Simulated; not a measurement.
The parent structure is ZnS in the zinc blende structure (space group F-43m, No. 216; a = 5.297 Å). Axes: x, y, z lie along the cube axes.

Structures relaxed with LDA (PAW; 420 eV plane waves; scalar-relativistic without spin-orbit coupling).

Base:

Simulated powder pattern, Mo Kα, λ = 0.71073 Å (kinematic, ideal powder, no thermal factors, no anomalous dispersion; the 8 strongest lines at most, above 2 %, up to 2θ = 40°):

| 2θ (°) | I/Imax (%) | hkl |
|---|---|---|
| 13.35 | 100 | (111) |
| 15.42 | 12 | (200) |
| 21.88 | 67 | (220) |
| 25.71 | 47 | (311) |
| 31.13 | 11 | (400) |
| 34.01 | 19 | (331) |
| 34.92 | 4.1 | (420) |
| 38.38 | 21 | (422) |

Perturbation: biaxial strain +2.08 %, plane normal [111], relaxed out of plane (Cartesian); in-plane vectors clamped, the third vector and the atoms free.

### Question
Predict the new powder pattern.

### Answer

Simulated powder pattern, Mo Kα, λ = 0.71073 Å (kinematic, ideal powder, no thermal factors, no anomalous dispersion; the 8 strongest lines at most, above 2 %, up to 2θ = 40°):

| 2θ (°) | d (Å) | I/Imax (%) | hkl |
|---|---|---|---|
| 13.12 | 3.110 | 100 | (1 -1 1) |
| 13.53 | 3.017 | 33 | (111) |
| 15.28 | 2.672 | 16 | (200) |
| 21.43 | 1.912 | 46 | (2 -2 0) |
| 21.93 | 1.868 | 43 | (202) |
| 25.21 | 1.629 | 16 | (3 -1 -1) |
| 25.43 | 1.615 | 34 | (3 -1 1) |
| 30.85 | 1.336 | 15 | (400) |

The indices refer to the base's conventional cell; one index is shown for lines that coincide. The space group is now R3m (No. 160).

Stability against distortions was not tested.
